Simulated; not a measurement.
Given:

```
CELL_PARAMETERS angstrom
      0.00000     3.20931     3.20931
      3.20931     0.00000     3.20931
      3.20931     3.20931     0.00000
ATOMIC_POSITIONS crystal
  Hg 0.00000 0.00000 0.00000
  Te 0.25000 0.25000 0.25000
```

These are PBEsol, rigid bands (plane waves, PAW, scalar-relativistic) values and carry that method's errors. Condition of this run: hydrostatic pressure 2 GPa (the target of the relaxation). How the cell was made: cell and atoms relaxed with PBEsol, then loaded as said.

Is this a good metal at this level?

No. No gap is resolved, and few carriers conduct, as in a semimetal or a zero-gap semiconductor. N(E_F) = 0.0097 states/eV a cell at 300 K and the Drude plasma energy along the best axis is 0.21 eV, against 9 to 13 eV for Cu, Ag and Al at such levels.

Spin-orbit coupling is left out; it can open or close a small gap.
